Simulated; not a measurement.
A structure of PtSe2 (1T monolayer start, 36-atom cell) (held in this type by symmetry, stable or not) off equilibrium:

```yaml
crystal:
  lattice:
    - [11.25000, 6.49519, 0.00000]
    - [-11.25000, 6.49519, 0.00000]
    - [0.00000, 0.00000, 20.00000]
  atoms:
    - { symbol: Pt, position: [0.00000, 0.50000, 0.50000] }
    - { symbol: Pt, position: [0.16667, 0.83333, 0.50000] }
    - { symbol: Pt, position: [0.00000, 0.00000, 0.50000] }
    - { symbol: Pt, position: [0.16667, 0.33333, 0.50000] }
    - { symbol: Pt, position: [0.33333, 0.66667, 0.50000] }
    - { symbol: Pt, position: [0.33333, 0.16667, 0.50000] }
    - { symbol: Pt, position: [0.50000, 0.50000, 0.50000] }
    - { symbol: Pt, position: [0.66667, 0.83333, 0.50000] }
    - { symbol: Pt, position: [0.50000, 0.00000, 0.50000] }
    - { symbol: Pt, position: [0.66667, 0.33333, 0.50000] }
    - { symbol: Pt, position: [0.83333, 0.66667, 0.50000] }
    - { symbol: Pt, position: [0.83333, 0.16667, 0.50000] }
    - { symbol: Se, position: [0.16667, 0.66667, 0.57900] }
    - { symbol: Se, position: [0.33333, 0.00000, 0.57900] }
    - { symbol: Se, position: [0.16667, 0.16667, 0.57900] }
    - { symbol: Se, position: [0.33333, 0.50000, 0.57900] }
    - { symbol: Se, position: [0.50000, 0.83333, 0.57900] }
    - { symbol: Se, position: [0.50000, 0.33333, 0.57900] }
    - { symbol: Se, position: [0.66667, 0.66667, 0.57900] }
    - { symbol: Se, position: [0.83333, 0.00000, 0.57900] }
    - { symbol: Se, position: [0.66667, 0.16667, 0.57900] }
    - { symbol: Se, position: [0.83333, 0.50000, 0.57900] }
    - { symbol: Se, position: [0.00000, 0.83333, 0.57900] }
    - { symbol: Se, position: [0.00000, 0.33333, 0.57900] }
    - { symbol: Se, position: [0.16667, 0.50000, 0.42100] }
    - { symbol: Se, position: [0.33333, 0.83333, 0.42100] }
    - { symbol: Se, position: [0.16667, 0.00000, 0.42100] }
    - { symbol: Se, position: [0.33333, 0.33333, 0.42100] }
    - { symbol: Se, position: [0.50000, 0.66667, 0.42100] }
    - { symbol: Se, position: [0.50000, 0.16667, 0.42100] }
    - { symbol: Se, position: [0.66667, 0.50000, 0.42100] }
    - { symbol: Se, position: [0.83333, 0.83333, 0.42100] }
    - { symbol: Se, position: [0.66667, 0.00000, 0.42100] }
    - { symbol: Se, position: [0.83333, 0.33333, 0.42100] }
    - { symbol: Se, position: [0.00000, 0.66667, 0.42100] }
    - { symbol: Se, position: [0.00000, 0.16667, 0.42100] }
```

The numbers are results of PBE (plane waves to 420 eV, PAW), not measurements. Scalar-relativistic, without spin–orbit coupling. Its k-point mesh 2×2×1, Fermi–Dirac width 0.01 eV.

Q: What forces act on the atoms (eV/Å, in the order given)?

A: 
```csv
atom,Fx,Fy,Fz
Pt1,0.000,0.000,0.000
Pt2,0.000,0.000,0.000
Pt3,0.000,0.000,0.000
Pt4,0.000,0.000,0.000
Pt5,0.000,0.000,0.000
Pt6,0.000,0.000,0.000
Pt7,0.000,0.000,0.000
Pt8,0.000,0.000,0.000
Pt9,0.000,0.000,0.000
Pt10,0.000,0.000,0.000
Pt11,0.000,0.000,0.000
Pt12,0.000,0.000,0.000
Se13,0.000,0.000,-2.326
Se14,0.000,0.000,-2.326
Se15,0.000,0.000,-2.326
Se16,0.000,0.000,-2.326
Se17,0.000,0.000,-2.326
Se18,0.000,0.000,-2.326
Se19,0.000,0.000,-2.326
Se20,0.000,0.000,-2.326
Se21,0.000,0.000,-2.326
Se22,0.000,0.000,-2.326
Se23,0.000,0.000,-2.326
Se24,0.000,0.000,-2.326
Se25,0.000,0.000,2.326
Se26,0.000,0.000,2.326
Se27,0.000,0.000,2.326
Se28,0.000,0.000,2.326
Se29,0.000,0.000,2.326
Se30,0.000,0.000,2.326
Se31,0.000,0.000,2.326
Se32,0.000,0.000,2.326
Se33,0.000,0.000,2.326
Se34,0.000,0.000,2.326
Se35,0.000,0.000,2.326
Se36,0.000,0.000,2.326
```
